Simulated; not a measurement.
Functionals compared on CO on the 1x1 (100) surface of rock-salt MgO (cut with top plane Mg + O), one in a 2x2 cell, started at the site 'top Mg', in the program (plane waves, PAW). The structure was relaxed with PBE; the other rows are single points on it, each with its references at the same level. Cutoff 420 eV (500 eV for r2SCAN). All four functionals used the same 3x3x1 mesh.

Host crystal: rock-salt MgO, with a band gap (PBE, scalar-relativistic without spin-orbit coupling).

Model: 34-atom slab, 6.4 Å thick at the start under the adsorbate (thin: gaps and levels are the slab's own), 3x3x1 mesh, Fermi-Dirac 0.01 eV, dipole correction, 16 atoms held, the rest relaxed; symmetry of the start imposed; no spin, no spin-orbit, no U, no dispersion correction. At the end it is bonded to Mg. In PBE it is, or lies within 0.03 eV of, the lowest of the starts that converged. These notes are the PBE run's. Adsorption energies are against CO(g). A negative adsorption energy means that the adsorbate is more stable on the surface than in its reference.

```
functional  adsorption energy (eV)          rough cost of the single point
----------  ----------------------  --------------------------------------
PBE                          -0.16                                       –
RPBE                         -0.02            very roughly 30 core-seconds
r2SCAN                       -0.23          around 60 core-seconds (rough)
HSE06                        -0.13  about 12 core-minutes (a rough figure)
```

The program is a code for electronic structure.
